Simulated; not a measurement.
A self-consistent single point of SrAg5 (P6/mmm, 6 atoms in the cell) with the unnamed code.

Level of theory: LDA (PW92), PAW files made with PBE (plane waves; the unnamed code).

```
SrAg5
1.0
    5.71045     0.00000     0.00000
   -2.85522     4.94540     0.00000
    0.00000     0.00000     4.60490
Sr Ag
1 5
Direct
  0.00000   0.00000   0.00000
  0.66667   0.33333   0.00000
  0.33333   0.66667   0.00000
  0.50000   0.00000   0.50000
  0.50000   0.50000   0.50000
  0.00000   0.50000   0.50000
```

Reference input (self-consistent single point, DFT, PBEsol, plane waves, PAW files made with PBE): kpoints.mp_grid.grid = 5 5 5; hamiltonian.xc = pbesol; hamiltonian.pseudopotentials = {kind: paw} (the program's default PAW files); scf.occupations.method = fermi_dirac; scf.occupations.width = 0.0037 Ry. This run's input differs from it in these lines:

Unnamed-code input:
```diff
@@ -15,3 +15,3 @@
 hamiltonian:
-  xc: pbesol
+  xc: lda
   pseudopotentials: { paw: { folder: ./paw }, kind: paw }
```

Output, abridged:

```
SCF iter   1: F=—  HF=-40741.699798 eV  |F-HF|=—  |Δ(HF+E_count)|=         —  Δρ=1.17e-1  dr2=2.51e1  ethr=3.10e-3  ⟨swp⟩=9.9  Hψ=4543  notcnv=0  defer=4
all-band conjugate gradients solve this SCF's bands
preconditioner: auto → Kerker (q_TF=auto, 2.633 Å⁻¹)
SCF iter   2: F=—  HF=-40737.644767 eV  |F-HF|=—  |Δ(HF+E_count)|=    4.06e0  Δρ=4.73e-2  dr2=5.64e0  ethr=3.10e-3  ⟨swp⟩=3.0  Hψ=1702  notcnv=0  defer=37
   [... lines left out ...]
SCF iter   7: F=—  HF=-40736.190886 eV  |F-HF|=—  |Δ(HF+E_count)|=   1.21e-4  Δρ=1.65e-4  dr2=3.96e-5  ethr=5.04e-7  ⟨swp⟩=2.0  Hψ=1550  notcnv=0  defer=40
SCF iter   8: F=—  HF=-40736.190888 eV  |F-HF|=—  |Δ(HF+E_count)|=   1.85e-6  Δρ=4.43e-5  dr2=3.85e-6  ethr=3.77e-8  ⟨swp⟩=2.0  Hψ=1421  notcnv=0  defer=40
SCF iter   9: F=—  HF=-40736.190887 eV  |F-HF|=—  |Δ(HF+E_count)|=   3.08e-7  Δρ=9.50e-6  dr2=2.52e-7  ethr=3.67e-9  ⟨swp⟩=2.1  Hψ=1246  notcnv=0  defer=40
SCF iter  10: F=-40736.190887 eV  HF=-40736.190887 eV  |F-HF|=8.61e-9  |Δ(HF+E_count)|=   4.21e-8  Δρ=2.67e-6  dr2=1.35e-8  ethr=9.52e-11  ⟨swp⟩=13.2  Hψ=4401  notcnv=0
SCF 1 converged in 10 iterations: F = -40736.190887 eV  dr2 = 1.35e-8
Free energy (F): -40736.190887 eV
Internal energy: -40736.158472 eV  (E = F + TS)
E sigma→0 (E₀):  -40736.174680 eV
Entropy (-TS):   -0.032416 eV (-5.403 meV/atom)
Fermi energy:    13.126547 eV
--- Forces (eV/Å), atoms counted from 1 ---
  atom   1  Sr     0.00000000    -0.00000000     0.00000000
   [... zero for the other atoms too ...]
--- Stress (GPa, compression-positive) ---
       -6.169186       0.000000       0.000000
       -0.000000      -6.169186       0.000000
        0.000000       0.000000      -5.035039
  P = ⅓ Tr σ = -5.7911 GPa (-57.911 kbar)
  The stress holds the Pulay correction. Without it, at fixed plane waves, as pw.x and ABINIT print it: P = -5.8250 GPa
```

The run converged in 10 iterations. Against the reference run the pressure goes from -2.52 to -5.79 GPa.

The starting cell comes from a database of computed structures (which also holds hypothetical and non-ambient phases and stackings), without a prior relaxation at this level. With a pressure of about -6 GPa the cell is away from its equilibrium volume at this level. The unnamed code's pressure includes its estimate of the finite-basis (Pulay) stress.
